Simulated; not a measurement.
## Worked sum: surface energy of the InMo2N(0001) slab, the mean of its two faces

This concerns the surface energy of the InMo2N(0001) slab, the mean of its two faces. Reaction: 4 InMo2N (P6₃/mmc) → cell A.

A: a slab of InMo2N (P6₃/mmc) cut along (0001), 16 atoms, hexagonal cell of 3.23 Å (9.0 Å²), symmetry P3m1, 24.4 Å thick under 16 Å of vacuum, in-plane vectors held at the crystal's; planes from bottom to top: (In | Mo | N | Mo) × 4, its two faces unlike (dipole correction applied); all atoms within 0.5 Å of the crystal's sites, so no reconstruction; the host is a structure built by hand that this text hasn't matched to a measured one; spin state with PBE: run without spin.

Method: PAW, neutral cells at 0 K with nuclei at rest, on structures from PBE. The program runs with its default PAW set. Other levels take these structures. The lattices are those relaxed with PBE, so at other levels the solids can be strained, which adds to the spread. A dispersion term (D3(BJ), or D4 for r2SCAN) was computed beside these levels and is taken off wherever the name lacks it. Spin-orbit coupling is left out. No Hubbard U is applied.

Total energies of the cells in eV, at zero smearing width. They compare only within one column; the weights balance every element.

```json
[
 {"cell": "A: InMo2N(0001) slab", "atoms": "16", "weight": "+1", "PBE": "-63573.92277", "RPBE": "-63669.24704"},
 {"cell": "InMo2N (P6₃/mmc)", "atoms": "8", "weight": "−2", "PBE": "-31787.89472", "RPBE": "-31835.47422"}
]
```

PBE: (-63573.92277) − 2 × (-31787.89472) = 1.8667 eV; dividing by 2 × 9.008 Å² and converting at 16.022 J/m² per eV/Å² gives 1.66 J/m².

RPBE: (-63669.24704) − 2 × (-31835.47422) = 1.7014 eV; dividing by 2 × 9.008 Å² and converting at 16.022 J/m² per eV/Å² gives 1.51 J/m².
